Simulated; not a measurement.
Start of a relaxation of diamond-type Sn, (110) cell, strained to Sn -2.0% (held in plane at the lattice of Sn strained by -2 %) (the substrate's cell is 0.1 % off cubic on its mesh, so the two in-plane strains differ):

```
CELL_PARAMETERS angstrom
      4.61618     0.00000     0.00000
      0.00000     6.51897     0.00000
      0.00000     0.00000     4.77634
ATOMIC_POSITIONS crystal
  Sn 0.00000 0.00000 0.00000
  Sn 0.50000 0.25000 0.00000
  Sn 0.50000 0.50000 0.50000
  Sn 0.00000 0.75000 0.50000
```

The numbers are results of PBE (plane waves to 420 eV, PAW), not measurements. Spin–orbit coupling is left out. Its k-point mesh 7×5×7, Fermi–Dirac width 0.01 eV.

Held fixed: cell quantities a, b, angles; free forces relaxed under 0.01 eV/Å.

Q: What does it relax into, and how much energy is released?

A: The energy falls by 0.013 eV, and the end has space group Imma, which the start had and the run cannot lower.

```
CELL_PARAMETERS angstrom
      4.61618     0.00000     0.00000
      0.00000     6.51897     0.00000
      0.00000     0.00000     4.77998
ATOMIC_POSITIONS crystal
  Sn 0.00000 0.99671 0.00000
  Sn 0.50000 0.25329 0.00000
  Sn 0.50000 0.49671 0.50000
  Sn 0.00000 0.75329 0.50000
```
